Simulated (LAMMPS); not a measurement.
One boundary with several potentials: a symmetric tilt boundary about [001] in Al (fcc), boundary plane (430) of one grain on (4-30) of the other, Σ25.

Models:
- EAM-type AlCu.eam.alloy: classical force field (static), pair style eam/alloy, file AlCu.eam.alloy (LAMMPS); Cai and Ye, Phys Rev B, 54, 8398-8410 (1996)
- EAM-type AlFe_mm.eam.fs: classical force field (static), pair style eam/fs, file AlFe_mm.eam.fs (LAMMPS); Mendelev, Srolovitz, Ackland and Han, J Mater Res 20, 208-218 (2005)
- EAM-type Al_mm.eam.fs: classical force field (static), pair style eam/fs, file Al_mm.eam.fs (LAMMPS)
- EAM-type Al_zhou.eam.alloy: classical force field (static), pair style eam/alloy, file Al_zhou.eam.alloy (LAMMPS); Zhou et al, Acta Mater, 49, 4005 (2001)
- MEAM AlSiMgCuFe.meam: classical force field (static), pair style meam, file AlSiMgCuFe.meam (LAMMPS); Jelinek, Groh, Horstemeyer, Houze, Kim, Wagner, Moitra and Baskes, Phys Rev B, 85, 245102 (2012)
- MEAM MoCoNiVFeAlCr_2nn.meam: classical force field (static), pair style meam, file MoCoNiVFeAlCr_2nn.meam (LAMMPS); Wang, J., Kwon, H., Kim, H.S. et al. A neural network model for high entropy alloy design. npj Comput Mater 9, 60 (2023).

```
potential                        energy  excess volume  lattice constant
---------------------------  ----------  -------------  ----------------
EAM-type AlCu.eam.alloy      0.327 J/m²         0.22 Å           4.050 Å
EAM-type AlFe_mm.eam.fs      0.412 J/m²         0.34 Å           4.033 Å
EAM-type Al_mm.eam.fs        0.406 J/m²         0.34 Å           4.045 Å
EAM-type Al_zhou.eam.alloy   0.307 J/m²         0.30 Å           4.082 Å
MEAM AlSiMgCuFe.meam         0.464 J/m²         0.21 Å           4.050 Å
MEAM MoCoNiVFeAlCr_2nn.meam  0.431 J/m²         0.26 Å           4.045 Å
```

Caution: the potential EAM-type AlFe_mm.eam.fs is made for dilute Fe in Al.

Caution (row EAM-type Al_zhou.eam.alloy): the lowest energy was reached by under three starts, so a lower structure may have been missed.
